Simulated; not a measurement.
# Energy of CdSe in a hypothetical h-BN-type structure (flat layers, space group No. 194) less that of zinc-blende CdSe, by level of theory

No measured value is used here.

```json
[
 {"level (code)": "PBE", "value (meV/atom)": "105"},
 {"level (code)": "PBEsol", "value (meV/atom)": "___"},
 {"level (code)": "PBE-D3(BJ)", "value (meV/atom)": "91"}
]
```

Problem. Some entries are withheld; supply them.

Solution. 
- PBEsol, value (meV/atom): 94

Each level is taken at its own relaxed cell. The program's density-functional and Hartree–Fock values are scalar-relativistic unless marked +SOC, with PAW data made under PBE.
